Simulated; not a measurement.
Effect of O → S on Ta2O5

Base system: Ta₂O₅ (space group Pmmm, No. 47; a = 3.670 Å, b = 3.859 Å, c = 6.433 Å; a cell from a computed database, its experimental status unchecked).

Modification: every O is replaced by S; the structure is relaxed again.

Level of theory: Kohn–Sham DFT with the PBEsol functional, run with PAW and 420 eV plane waves, without spin-orbit coupling. Γ-centred 11×10×6 mesh, Fermi–Dirac width 0.05 eV, for the changed cell.

| quantity | base | changed | shift |
|---|---|---|---|
| volume per atom | 13.02 Å³ | 23.22 Å³ | +10.20 Å³ |
| space group | Pmmm (No. 47) | Pmmm (No. 47) | – |
| shortest interatomic distance | 1.835 Å | 2.230 Å | +0.395 Å |
| band gap | 0.32 eV | zero | – |

Spin-orbit coupling, missing from the scalar runs, can matter with Ta. Stability against distortions was not tested. As relaxed here, Ta2S5 is a hypothetical phase, not in the database extracts checked. The final runs are not spin-polarised. Ta2S5 has a high density of states at the Fermi level and may be magnetic at this level.
